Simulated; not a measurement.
A periodic model of liquid or glassy (it is in mid-quench) germanium oxide (Ge20O40): The frame is taken from the quench, at a set temperature of 1667 K (mean kinetic temperature of the ramp that ends there 1869 K), run with the CHGNet potential and a short-range wall. O atoms were pushed apart under 1.9 Å during the dynamics, to hinder bonds among them. The volume is set by the preparation, not predicted. It is a model cell: composition and starting density were chosen by hand, and all elements were melted together. The stretch lasted under a few ps.

```xyz
60
Lattice="9.9636 0.0000 0.0000 0.0000 9.9636 0.0000 0.0000 0.0000 9.9636" Properties=species:S:1:pos:R:3 pbc="T T T"
Ge     2.8431     2.7303     2.0190
Ge     0.2297     0.1215     9.3527
Ge     3.9085     5.6523     3.5318
Ge     1.2637     4.9549     9.8632
Ge     8.1253     3.7796     3.0828
Ge     3.3521     8.3761     4.9438
Ge     5.8505     0.2083     3.8848
Ge     5.5728     4.0106     8.6180
Ge     8.7238     5.6300     5.9140
Ge     6.4644     8.4731     6.5913
Ge     7.3502     8.8249     9.5020
Ge     5.0854     7.9000     1.3173
Ge     1.2823     0.5673     6.3046
Ge     1.9392     7.6661     0.9287
Ge     5.4910     3.7366     5.3731
Ge     2.0812     2.7478     8.0025
Ge     5.9697     2.6520     1.5121
Ge     0.3941     5.2590     3.5060
Ge     8.2942     5.5882     9.2760
Ge     0.6757     2.0016     3.9099
O      1.6796     3.6382     1.0560
O      4.7796     6.3163     2.2726
O      3.7489     3.4714     8.6762
O      1.2686     6.4072     1.9137
O      5.4374     2.2143     4.5916
O      4.3063     2.0264     1.3993
O      3.6092     8.6121     0.9247
O      9.5084     2.4961     2.6001
O      9.6086     4.8165     0.2625
O      7.5972     4.1483     5.0494
O      7.5312     7.0431     5.5221
O      0.4275     0.5205     4.8949
O      2.2681     6.5073     9.7283
O      1.4501     4.2871     8.2803
O      6.5004     1.1666     2.5025
O      3.9751     9.6137     3.8225
O      0.5058     3.6518     4.5039
O      0.3426     6.0048     5.0338
O      6.8721     9.7091     5.2931
O      4.7081     8.4319     6.4009
O      6.2386     2.8163     9.9311
O      7.1648     9.5683     7.7645
O      1.7519     1.3556     9.2218
O      2.1093     8.8821     6.1709
O      9.2005     5.3229     7.6418
O      0.2375     0.1516     7.6679
O      5.8781     8.1244     9.8987
O      2.2001     2.1223     6.2705
O      0.6520     9.0934     0.5937
O      2.0336     1.4329     3.0869
O      2.8318     6.7842     4.3402
O      6.4984     5.4429     9.1977
O      8.7604     5.4054     2.5687
O      4.6235     5.1431     5.1571
O      3.0078     4.0278     3.5767
O      6.6019     4.0274     2.0591
O      8.3146     0.0081     0.2864
O      8.4163     7.1760     9.7367
O      6.2301     3.7447     6.9480
O      6.0345     8.6033     2.8156
```

Computed with PBE, scalar-relativistic without spin-orbit coupling (plane waves to 420 eV, PAW). Sampling: the zone centre alone; Fermi-Dirac width 0.1 eV; no spin polarisation.

What static pressure (without the ions' kinetic part) does the frame have on this sampling and cutoff?

5.5 kbar

Give the DFT forces beside those of the CHGNet potential, and the mean absolute difference of the components.


| atom | Fx | Fy | Fz | Fx CHGNet | Fy CHGNet | Fz CHGNet |
|---|---|---|---|---|---|---|
| Ge1 | -0.33 | 0.59 | 2.13 | -0.55 | 0.86 | 1.95 |
| Ge2 | -0.51 | 3.72 | -0.63 | -0.73 | 3.51 | -0.66 |
| Ge3 | -1.40 | -2.41 | 2.43 | -1.45 | -2.46 | 2.09 |
| Ge4 | 3.32 | 0.83 | 0.95 | 2.75 | 0.78 | 1.37 |
| Ge5 | -0.01 | -0.12 | 0.84 | 0.17 | 0.08 | 0.31 |
| Ge6 | 1.37 | 1.50 | 2.47 | 0.74 | 1.19 | 2.35 |
| Ge7 | -0.59 | -0.91 | -0.56 | -0.77 | -0.40 | -0.11 |
| Ge8 | -1.21 | -2.95 | 0.00 | -1.05 | -2.31 | 0.51 |
| Ge9 | -1.92 | 1.21 | 0.16 | -1.77 | 1.17 | 0.32 |
| Ge10 | 0.25 | -0.03 | -4.62 | 0.33 | -0.22 | -3.69 |
| Ge11 | 2.60 | -1.30 | -2.44 | 2.83 | -1.03 | -2.43 |
| Ge12 | -0.19 | -0.16 | 9.06 | -0.72 | -0.78 | 7.83 |
| Ge13 | 2.68 | -3.18 | 2.35 | 2.40 | -2.41 | 2.11 |
| Ge14 | 0.37 | 4.22 | 1.08 | 0.05 | 3.63 | 0.82 |
| Ge15 | 2.51 | -2.91 | -0.36 | 2.11 | -2.07 | -0.22 |
| Ge16 | 3.13 | -1.53 | 1.63 | 2.58 | -1.95 | 1.45 |
| Ge17 | -3.42 | -7.72 | 4.87 | -3.03 | -6.34 | 4.00 |
| Ge18 | 0.90 | 0.37 | -2.55 | 0.87 | 0.25 | -1.98 |
| Ge19 | 0.64 | -1.59 | -2.06 | 0.73 | -1.52 | -1.98 |
| Ge20 | -2.25 | 0.52 | -0.31 | -1.51 | 0.54 | -0.25 |
| O21 | 0.64 | -0.03 | 0.26 | 1.06 | -0.21 | 0.15 |
| O22 | 1.03 | 0.38 | -2.58 | 0.95 | 0.76 | -2.16 |
| O23 | 1.85 | 0.33 | -0.35 | 1.77 | 0.31 | -0.54 |
| O24 | -0.92 | -1.55 | 2.88 | -0.87 | -1.33 | 2.73 |
| O25 | -0.48 | 0.37 | 0.02 | -0.37 | -0.04 | -0.11 |
| O26 | -1.77 | 0.60 | 0.50 | -1.70 | 0.49 | 0.52 |
| O27 | -4.47 | -0.16 | -0.09 | -3.81 | -0.19 | 0.16 |
| O28 | -3.19 | 0.38 | -0.42 | -3.27 | 0.54 | -0.14 |
| O29 | -4.09 | -0.20 | -0.08 | -3.68 | -0.15 | -0.31 |
| O30 | 1.27 | 0.26 | -2.26 | 1.26 | 0.32 | -2.31 |
| O31 | 0.23 | -0.31 | 2.15 | 0.33 | -0.34 | 1.98 |
| O32 | -2.63 | 1.28 | -3.03 | -2.53 | 1.05 | -2.70 |
| O33 | 0.03 | -2.68 | -3.33 | 0.16 | -1.99 | -3.13 |
| O34 | -1.06 | 0.61 | -1.57 | -0.74 | 0.52 | -1.36 |
| O35 | 0.75 | 1.20 | -0.85 | 0.60 | 0.75 | -0.27 |
| O36 | 0.08 | 0.08 | 1.03 | 0.64 | -0.02 | 0.93 |
| O37 | 0.22 | 1.08 | 0.64 | 0.05 | 0.85 | 0.29 |
| O38 | -1.45 | 1.54 | 2.07 | -1.41 | 1.43 | 1.55 |
| O39 | -0.55 | 0.51 | -1.18 | -0.39 | 0.54 | -1.43 |
| O40 | -0.57 | -1.00 | -0.29 | -0.66 | -1.09 | -0.48 |
| O41 | 1.41 | 0.94 | -9.03 | 1.14 | 0.86 | -8.68 |
| O42 | 0.16 | -1.83 | 2.78 | 0.21 | -1.59 | 2.62 |
| O43 | -0.56 | 1.04 | -0.34 | -0.40 | 1.14 | -0.53 |
| O44 | 0.19 | 0.84 | -0.59 | 0.57 | 0.74 | -0.70 |
| O45 | -1.60 | 0.29 | -0.79 | -1.75 | 0.36 | -0.87 |
| O46 | -1.62 | -0.66 | -2.12 | -1.34 | -0.70 | -1.65 |
| O47 | 0.68 | -0.21 | -3.98 | 0.67 | -0.12 | -3.72 |
| O48 | -0.51 | -0.03 | 1.87 | -0.42 | -0.29 | 1.83 |
| O49 | 3.16 | -4.54 | 3.47 | 3.37 | -4.28 | 2.94 |
| O50 | 2.35 | 0.83 | -2.50 | 2.05 | 0.90 | -2.04 |
| O51 | -0.26 | 1.38 | 0.05 | -0.03 | 1.35 | 0.03 |
| O52 | -0.40 | -0.53 | -0.21 | -0.26 | -0.79 | -0.36 |
| O53 | 1.31 | -1.23 | 1.97 | 1.12 | -1.31 | 2.15 |
| O54 | -0.17 | 2.15 | -0.71 | 0.02 | 1.64 | -0.58 |
| O55 | 0.49 | 0.39 | -2.86 | 0.47 | 0.13 | -2.62 |
| O56 | 3.24 | 4.49 | 4.01 | 2.94 | 3.74 | 3.96 |
| O57 | 2.43 | 2.17 | -0.30 | 1.89 | 1.71 | -0.60 |
| O58 | -0.37 | 4.48 | 0.18 | -0.57 | 4.37 | 0.30 |
| O59 | -0.49 | 0.06 | 2.93 | -0.65 | -0.05 | 2.81 |
| O60 | -0.30 | -0.85 | -1.79 | -0.39 | -0.50 | -1.48 |
(forces in eV/Å)
Mean absolute difference 0.253 eV/Å against an r.m.s. DFT component of 2.13 eV/Å.
